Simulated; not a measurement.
Cubic perovskite RbCaF₃ (cubic form, which distorts at low temperature), treated with rVV10 (plane waves, PAW).

Run with plane-wave cutoff 520 eV, 8×8×8 k mesh, Fermi–Dirac smearing 0.01 eV, scalar-relativistic PAW data made under PBE.

A third-order Birch–Murnaghan fit to the energies gives V0 = 17.807 Å³/atom, B0 = 54.3 GPa, B′ = 4.7.

```tsv
V (Å³/atom)	P (GPa)
16.739	(withheld)
17.095	2.44
17.452	1.15
17.808	0.00
18.164	-1.03
18.520	(withheld)
18.876	-2.76
```

Task: Estimate the withheld pressures from this fit; the answers are the runs' own values.

Result: 
- 16.739, P (GPa): 3.88
- 18.520, P (GPa): -1.94

The formula P = (3/2) B0 (x^(7/3) − x^(5/3)) [1 + (3/4)(B′ − 4)(x^(2/3) − 1)] with x = V0/V meets the computed pressures within 0.01 GPa when these rounded values are put in.

Note: the relaxation could not lower the start's symmetry, so the cell can be a saddle point above a distorted one.

The computed numbers hold no vibrational or temperature effects.

The program is a quantum-chemistry and plane-wave code.
